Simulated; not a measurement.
Consider the following.

```xyz
1
Lattice="-1.5841 1.5841 1.5841 1.5841 -1.5841 1.5841 1.5841 1.5841 -1.5841" Properties=species:S:1:pos:R:3 pbc="T T T"
W      0.0000     0.0000     0.0000
```

Calculation: PBEsol, DFPT electron-phonon coupling, linearised Boltzmann equation (plane waves, PAW, scalar-relativistic). Condition of this run: hydrostatic pressure -4 GPa (the target of the relaxation). Cell: relaxed with this functional, without spin-orbit coupling, then loaded as said.

**Question.** Estimate the phonon-limited resistivity at 300 K, by direction if it differs.

**Answer.** 5.4 μΩ·cm.

A metal at this level (no band gap). Only scattering by harmonic phonons is included (no impurities, grain boundaries, electron-electron scattering or thermal expansion). Spin-orbit coupling is left out, which matters with elements this heavy. The squared frequency of the phonon mode least converged on the k mesh is uncertain by about a fifth. The run warned that the eigensolver left some states short of its tolerance. Halving the electron mesh (36x36x36) moves the resistivity by up to 9 % at 300 K. Smearing 0.20 eV; phonons on a 6x6x6 q mesh, which this run doesn't test.
